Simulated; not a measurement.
Zinc-blende ZnO (metastable phase), treated with LC-ωPBE (plane waves, PAW).

Numerical settings: plane-wave cutoff 460 eV, 8×8×8 k mesh, Fermi–Dirac smearing 0.01 eV, scalar-relativistic PAW data made under PBE.

Energies at three volumes about the minimum:

| V (Å³/atom) | E − E_lowest (meV/atom) |
|---|---|
| 11.339 | 4.32 |
| 11.630 | 0.00 |
| 11.821 | 1.22 |

Fit a parabola by hand: where is the minimum, what lattice constant follows, and what is the bulk modulus?

Slopes: (0.00 − 4.32)/(11.630 − 11.339) = -14.845 and (1.22 − 0.00)/(11.821 − 11.630) = 6.387 meV/Å³. Curvature E″ = 2 × (6.387 − (-14.845))/(11.821 − 11.339) = 88.100 meV/Å⁶. From the middle of the first interval, the slope vanishes at V0 = 11.4845 − (-14.845)/88.100 = 11.653 Å³/atom. B = V0 E″ = 11.653 × 88.100 meV/Å³ × 0.1602 GPa per meV/Å³ = 164 GPa. With 8 atoms in the cube, a = (8 × 11.653)^(1/3) = 4.534 Å. The full Birch–Murnaghan fit to all volumes gives V0 = 11.649 Å³/atom and B0 = 161 GPa.

Note: the relaxation could not lower the start's symmetry, so the cell can be a saddle point above a distorted one.
